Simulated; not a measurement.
Consider MgSe in the rock salt structure (space group Fm-3m, No. 225; a = 5.450 Å). Axes: x, y, z lie along the cube axes.

Levels (PAW): PBEsol (420 eV, spin-orbit coupling left out); HSE06 (420 eV, without spin-orbit coupling).

Its gap is 1.78 eV with PBEsol and 2.68 eV with HSE06.

The change: uniaxial strain ε_yy = −5.68 %, all other strain components held at zero, atoms relaxed at fixed cell.

With PBEsol the gap becomes 1.61 eV.

Problem. If the HSE06 correction stayed the same, what would the HSE06 gap be, and what does the HSE06 run give?

Solution. A rigid correction of +0.90 eV gives 2.51 eV. The HSE06 run gives 2.51 eV, so the two effects roughly add.

Single points use the geometry relaxed with PBEsol. The hybrid gap comes from the SCF mesh plus the semilocal run's edge points and a few special points and is an upper bound. Whether these cells are dynamically stable was not tested.
